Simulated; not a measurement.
```xyz
32
Lattice="-6.6392 6.6362 6.6362 6.6368 -6.6484 6.6459 6.6368 6.6459 -6.6484" Properties=species:S:1:pos:R:3 pbc="T T T"
In     6.6225     3.2673    -3.3610
In     6.6225    -0.0375    -0.0563
In     6.6949    -3.2245     3.2926
In     3.2818     6.6291    -3.3189
In     0.0581    -0.0298     0.1003
Cd     3.3101     3.2827    -0.0409
In     3.2818     0.0047     3.3055
In     6.6776     3.2756     3.3450
In     3.2810    -3.2655     6.7052
In     0.0070     6.6741    -0.0302
In     0.0070     3.2934     3.3505
Cd     3.2514     6.6330     3.3094
In     0.0408     0.0226     6.6004
In     3.2772     3.3158     6.6317
In    -3.2733     6.6481     3.3245
In    -3.3596     3.3093     6.6406
Sb     1.6476    -1.6975     4.9484
Sb     8.2845     1.6236     1.6249
Sb     1.6812     4.9894    -1.6185
Sb    -1.6957     1.6476     4.9844
Sb     1.6812     1.7051     1.6658
Te     5.0061     4.9812     1.6576
Sb     4.9411     1.6596     4.9700
Sb    -4.9779     5.0062     4.9607
Sb    -1.6192     4.9850     1.6614
Sb     1.6761     8.2859     1.6442
Sb     1.6761     4.9677     4.9624
Te     4.9999    -4.9718     4.9990
Sb     1.6589     1.6359     8.3285
Sb     4.9454     4.9716    -4.9804
Sb     4.9812     1.6736    -1.6500
Sb     4.9454    -1.6568     1.6480
```

The mixing enthalpy is taken against the end members in the zinc blende type, relaxed in the same cell and mesh.

Method: PBE (plane waves to 420 eV, PAW). Scalar-relativistic, without spin–orbit coupling; with elements this heavy it can move edges by tenths of an eV. Its k-point mesh 3×3×3, Fermi–Dirac width 0.01 eV.

### Question
Give the composition and order of this alloy cell, and its volume, bond lengths, mixing enthalpy and gap.

### Answer
A 32-atom cell of (In,Cd)(Sb,Te) started in the zinc blende structure, site fractions In 0.875, Cd 0.125, Sb 0.875, Te 0.125, short-range order -0.05 among the nearest mixed sites of the first mixed sublattice (0 is random, a negative value favours unlike neighbours), space group Cm at the end.
volume per atom: 36.59 Å³
In–Sb bonds (within 1.22 times the sum of covalent radii): 2.870 Å on average, from 2.842 to 2.891 (51)
In–Te bonds (within 1.22 times the sum of covalent radii): 2.951 Å on average, from 2.924 to 2.973 (5)
Cd–Sb bonds (within 1.22 times the sum of covalent radii): 2.830 Å on average, from 2.823 to 2.838 (5)
Cd–Te bonds (within 1.22 times the sum of covalent radii): 2.936 Å on average, from 2.922 to 2.945 (3)
mixing enthalpy per site of the first mixed sublattice: 27 meV
departure of the mean lattice parameter from Vegard's line: +0.2 %
PBE gap over the mesh and listed points off it: closed or nearly so
